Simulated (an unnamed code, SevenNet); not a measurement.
# How the bulk modulus of rock-salt LaN moves with the method

No measured value is used here.

```json
[
 {"level (code)": "SevenNet-l3i5 (SevenNet)", "value (GPa)": "127", "cell (Å³/atom)": "18.69"},
 {"level (code)": "LDA (unnamed code)", "value (GPa)": "136", "cell (Å³/atom)": "17.75"},
 {"level (code)": "PBE (unnamed code)", "value (GPa)": "…", "cell (Å³/atom)": "18.73"},
 {"level (code)": "r²SCAN (unnamed code)", "value (GPa)": "131", "cell (Å³/atom)": "18.66"},
 {"level (code)": "HSE06 (unnamed code)", "value (GPa)": "135", "cell (Å³/atom)": "18.48"}
]
```

**Question.** Complete the blanks.

**Answer.** 
- PBE (unnamed code), value (GPa): 121

Each level is taken at its own relaxed cell. Cutoffs and k meshes differ between the levels. The unnamed code's density-functional and Hartree–Fock values are scalar-relativistic unless marked +SOC, with PAW data made under PBE.

Machine-learned potentials (SevenNet-l3i5) are trained on DFT data, which may include these solids.
